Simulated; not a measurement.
Start of a relaxation of a (0,12) black phosphorus nanotube:

```
CELL_PARAMETERS angstrom
     26.00000     0.00000     0.00000
      0.00000    26.00000     0.00000
      0.00000     0.00000     4.62000
ATOMIC_POSITIONS crystal
  P  0.78279 0.50000 0.09000
  P  0.77315 0.57319 0.41000
  P  0.69514 0.55229 0.59000
  P  0.70202 0.50000 0.91000
  P  0.74490 0.64139 0.09000
  P  0.69996 0.69996 0.41000
  P  0.64285 0.64285 0.59000
  P  0.67495 0.60101 0.91000
  P  0.64139 0.74490 0.09000
  P  0.57319 0.77315 0.41000
  P  0.55229 0.69514 0.59000
  P  0.60101 0.67495 0.91000
  P  0.50000 0.78279 0.09000
  P  0.42681 0.77315 0.41000
  P  0.44771 0.69514 0.59000
  P  0.50000 0.70202 0.91000
  P  0.35861 0.74490 0.09000
  P  0.30004 0.69996 0.41000
  P  0.35715 0.64285 0.59000
  P  0.39899 0.67495 0.91000
  P  0.25510 0.64139 0.09000
  P  0.22685 0.57319 0.41000
  P  0.30486 0.55229 0.59000
  P  0.32504 0.60101 0.91000
  P  0.21721 0.50000 0.09000
  P  0.22685 0.42681 0.41000
  P  0.30486 0.44771 0.59000
  P  0.29798 0.50000 0.91000
  P  0.25510 0.35861 0.09000
  P  0.30004 0.30004 0.41000
  P  0.35715 0.35715 0.59000
  P  0.32504 0.39899 0.91000
  P  0.35861 0.25510 0.09000
  P  0.42681 0.22685 0.41000
  P  0.44771 0.30486 0.59000
  P  0.39899 0.32504 0.91000
  P  0.50000 0.21721 0.09000
  P  0.57319 0.22685 0.41000
  P  0.55229 0.30486 0.59000
  P  0.50000 0.29798 0.91000
  P  0.64139 0.25510 0.09000
  P  0.69996 0.30004 0.41000
  P  0.64285 0.35715 0.59000
  P  0.60101 0.32504 0.91000
  P  0.74490 0.35861 0.09000
  P  0.77315 0.42681 0.41000
  P  0.69514 0.44771 0.59000
  P  0.67495 0.39899 0.91000
```

Calculation: PBE (plane waves to 420 eV, PAW). Mesh 1×1×8. No spin polarisation. Periodic along z alone, with about 11 Å of vacuum beside it. A hypothetical model, rolled from the flat sheet. The relaxation keeps the symmetry of the start. Fermi–Dirac width 0.02 eV. Atoms and the period are free.

Question: What does it relax into, and how much energy is released?

Answer: The free energy falls by 9.200 eV a period.

```
CELL_PARAMETERS angstrom
     26.00000     0.00000     0.00000
      0.00000    26.00000     0.00000
      0.00000     0.00000     4.14451
ATOMIC_POSITIONS crystal
  P  0.81442 0.50000 0.09068
  P  0.80371 0.58140 0.40941
  P  0.72609 0.56058 0.56936
  P  0.73407 0.50000 0.93057
  P  0.77230 0.65724 0.09064
  P  0.72235 0.72235 0.40944
  P  0.66552 0.66552 0.56937
  P  0.70271 0.61704 0.93057
  P  0.65724 0.77230 0.09064
  P  0.58140 0.80371 0.40941
  P  0.56058 0.72609 0.56936
  P  0.61704 0.70271 0.93057
  P  0.50000 0.81442 0.09068
  P  0.41860 0.80371 0.40941
  P  0.43942 0.72609 0.56936
  P  0.50000 0.73407 0.93057
  P  0.34276 0.77230 0.09064
  P  0.27765 0.72235 0.40944
  P  0.33448 0.66552 0.56937
  P  0.38296 0.70271 0.93057
  P  0.22770 0.65724 0.09064
  P  0.19629 0.58140 0.40941
  P  0.27391 0.56058 0.56936
  P  0.29729 0.61704 0.93057
  P  0.18558 0.50000 0.09068
  P  0.19629 0.41860 0.40941
  P  0.27391 0.43942 0.56936
  P  0.26593 0.50000 0.93057
  P  0.22770 0.34276 0.09064
  P  0.27765 0.27765 0.40944
  P  0.33448 0.33448 0.56937
  P  0.29729 0.38296 0.93057
  P  0.34276 0.22770 0.09064
  P  0.41860 0.19629 0.40941
  P  0.43942 0.27391 0.56936
  P  0.38296 0.29729 0.93057
  P  0.50000 0.18558 0.09068
  P  0.58140 0.19629 0.40941
  P  0.56058 0.27391 0.56936
  P  0.50000 0.26593 0.93057
  P  0.65724 0.22770 0.09064
  P  0.72235 0.27765 0.40944
  P  0.66552 0.33448 0.56937
  P  0.61704 0.29729 0.93057
  P  0.77230 0.34276 0.09064
  P  0.80371 0.41860 0.40941
  P  0.72609 0.43942 0.56936
  P  0.70271 0.38296 0.93057
```
